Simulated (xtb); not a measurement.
xtb 6.7.1, GFN1-xTB: Co(NMe2)(SH)(tmeda) (C[N](C)[Co]1([SH])<-[N](C)(C)CC[N]->1(C)C), charge 0, multiplicity 4, 36 atoms. The geometry is a generated start, not checked to be a minimum at this level.

```yaml
method: GFN1-xTB
"--acc": 1 (default)
"--etemp (K)": 300 (default)
detailed input (--input): "none: ANC optimiser, Lindh (1995) Hessian, microcycle=20, maxdispl=1.0, hlow=0.01 (default)"
basis_functions: 110
valence_electrons: 85
```

Charge 0 and multiplicity 4 are set for this test and not shown to be the ground state. GFN-xTB has no spin term: --uhf 3 sets the occupations alone.

The structure is relaxed from this start with --opt LEVEL for the levels crude, sloppy, loose, lax, normal, tight, vtight, extreme, once each. Up to the end of the extreme run atoms move by at most 0.35 Å along an axis.

**Question.** Which level is enough to come within 1 meV of the tightest end point?

**Answer.** normal: 17 cycles against 33, ending 0.29 meV above.

```csv
level,cycles,energy above the extreme run (meV),gradient norm (eV/Å)
crude,3,13,0.35
sloppy,5,7.7,0.22
loose,8,3.1,0.066
lax,11,1.6,0.071
normal,17,0.29,0.021
tight,22,0.037,0.0043
vtight,28,under 0.01,0.0017
extreme,33,—,0.0011
```
